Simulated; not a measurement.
A run: Ta2O5 with a change (biaxial strain +1.01 %, plane normal [001], relaxed out of plane); DFT with PBEsol, PAW potentials and a 420 eV plane-wave cutoff, no SOC.

Input:

Input:
```yaml
crystal:
  lattice:
    - [3.7070718182, 0, 0]
    - [0, 3.8980166002, 0]
    - [0, 0, 6.4008929463]
  atoms:
    - { symbol: O, position: [0, 0, 0.320746231] }
    - { symbol: O, position: [0, 0, 0.679253769] }
    - { symbol: O, position: [0.5, 0.5, 0.5] }
    - { symbol: Ta, position: [0.5, 0, 0.5] }
    - { symbol: O, position: [0.5, 0, 0] }
    - { symbol: Ta, position: [0, 0, 0] }
    - { symbol: O, position: [0, 0.5, 0] }
basis: { ecutwfc: 420, ecutrho_ratio: 4, xc_grid: 2, fft_grid_basis: typed }
kpoints: { mp_grid: { grid: [7, 7, 4] } }
hamiltonian:
  xc: pbesol
  dispersion: none
  pseudopotentials: { kind: paw }
scf: { occupations: { method: fermi_dirac, width: 0.05 } }
relax: { f_tol: 0.005, max_steps: 50, cell: { stress_tol: 0.01, fix: [a, b, gamma] } }
output: { forces: true, stress: true }
checkpoint: { write: state.ck, write_every: 1000 }
```

Output (explanatory and most iteration lines left out):

```
Relaxation: its limit of steps is 50 (relax.max_steps)
Pseudopotential: O, paw, valence charge 6
Pseudopotential: Ta, paw, valence charge 13
Crystal: 7 atoms, lattice volume = 92.494 Å³
Basis set: ecut = 420 eV, 1801 PW (Γ), exchange–correlation on 50×54×90 points (8 copies of the dense FFT grid, shifted against one another)
Bands: 35, of which v1, the nominal top of the filled ones, is band 28 counted from 1 (27 counted from 0)
Symmetry: 8 space group operations
Space group: Pmmm (ITA 47), of the structure as read, at distance tolerance 4.5e-5 Å
k-points: 48 of 196
Functional: x = pbesol(κ = 0.804, μ = 0.12345679012345678), c = pbesol(β = 0.046)
SCF iter   1: F=—  HF=-22422.306696 eV  |F-HF|=—  |Δ(HF+E_count)|=         —  Δρ=1.53e-2  dr2=1.70e-1  ethr=1.77e-3  ⟨swp⟩=5.8  Hψ=6989  notcnv=0  defer=13
SCF iter   2: F=—  HF=-22422.271192 eV  |F-HF|=—  |Δ(HF+E_count)|=   3.55e-2  Δρ=4.84e-3  dr2=2.73e-2  ethr=3.04e-4  ⟨swp⟩=2.0  Hψ=3088  notcnv=0  defer=47
SCF 1 converged in 9 iterations: F = -22422.266046 eV  dr2 = 3.09e-8
relax step   1: F+E_penalty+E_count = -22422.26604557 eV  Δ(F+E_penalty+E_count) = +0.000e0 eV  max|allowed force component| = 5.479e-2 eV/Å  Δτ_max = 0.0000 Å  P = -4.758 GPa  Ω = 92.494 Å³  fix = [a, b, gamma]  reactions: a -6.315, b -7.934 GPa  (9 SCF iters, dr2 threshold 1.00e-7 eV, accepted)
[... steps on the carried basis left out ...]
relax step   4: F+E_penalty+E_count = -22422.26622595 eV  Δ(F+E_penalty+E_count) = +1.634e-5 eV  max|allowed force component| = 6.982e-4 eV/Å  Δτ_max = 0.0000 Å  P = -4.735 GPa  Ω = 92.473 Å³  energy of the carried Pulay correction = +9.159e-5 eV  fix = [a, b, gamma]  reactions: a -6.275, b -7.935 GPa  (6 SCF iters, dr2 threshold 9.59e-10 eV, accepted)
Crystal: 7 atoms, lattice volume = 92.473 Å³
SCF iter   1: F=—  HF=-22422.266076 eV  |F-HF|=—  |Δ(HF+E_count)|=         —  Δρ=1.47e-5  dr2=6.36e-8  ethr=1.95e-8  ⟨swp⟩=3.9  Hψ=12195  notcnv=0
SCF iter   2: F=—  HF=-22422.266106 eV  |F-HF|=—  |Δ(HF+E_count)|=   2.98e-5  Δρ=8.98e-6  dr2=4.60e-8  ethr=1.14e-10  ⟨swp⟩=3.1  Hψ=4065  notcnv=0
SCF 5 converged in 8 iterations: F = -22422.266106 eV  dr2 = 1.98e-13
SCF converged after 8 iterations
Free energy (F): -22422.266106 eV
Internal energy: -22422.265119 eV  (E = F + TS)
E sigma→0 (E₀):  -22422.265612 eV
Entropy (-TS):   -0.000987 eV (-0.141 meV/atom)
Fermi energy:    8.668023 eV
--- Forces (eV/Å), atoms counted from 1 ---
  atom   1  O      0.00000000    -0.00000000     0.00069999
  atom   2  O     -0.00000000     0.00000000    -0.00069999
  atom   3  O      0.00000000     0.00000000     0.00000000
  atom   4  Ta    -0.00000000    -0.00000000     0.00000000
  atom   5  O     -0.00000000    -0.00000000     0.00000000
  atom   6  Ta     0.00000000    -0.00000000     0.00000000
  atom   7  O      0.00000000    -0.00000000     0.00000000
--- Stress (GPa, compression-positive) ---
       -6.286319       0.000000       0.000000
        0.000000      -7.923743       0.000000
        0.000000       0.000000       0.000319
  P = ⅓ Tr σ = -4.7366 GPa (-47.366 kbar)
--- Relaxed structure (4 steps of the walk, 4 accepted, 1 SCFs on fresh bases) ---
  cell:  # Å, volume = 92.4732 Å³
    - [3.7070718182, -5.105028500375098e-113, -8.880190100932624e-35]
    - [-5.367979584657361e-113, 3.8980166002, -2.3136480811807384e-33]
    - [-1.5333165626789073e-34, -3.799217705304404e-33, 6.3994256210567775]
  atoms:
    - { symbol: O, position: [7.051119417096292e-38, 4.276423536147513e-50, 0.3209929259296233] }
    - { symbol: O, position: [2.6046942712597655e-35, 8.552847072295026e-50, 0.679007074070377] }
    - { symbol: O, position: [0.5, 0.5000000000000001, 0.5000000000000001] }
    - { symbol: Ta, position: [0.5, 0.0, 0.5000000000000001] }
    - { symbol: O, position: [0.5, -8.693451915673644e-70, -2.4575652193453423e-21] }
    - { symbol: Ta, position: [-9.349949972642153e-35, -5.795634610449096e-70, -2.457565219345342e-21] }
    - { symbol: O, position: [-1.0725350017944592e-34, 0.5000000000000001, -2.4575652193453415e-21] }
```

With Ta present, leaving out spin-orbit coupling can change the band edges. Whether these cells are dynamically stable was not tested. The parent is an idealised seven-atom model of Ta2O5 (space group Pmmm, No. 47), reached by relaxing a Pccm cell with its symmetry held; it is not the stable phase, which has a larger, less symmetric cell. The change made to it: biaxial strain +1.01 %, plane normal [001], relaxed out of plane.
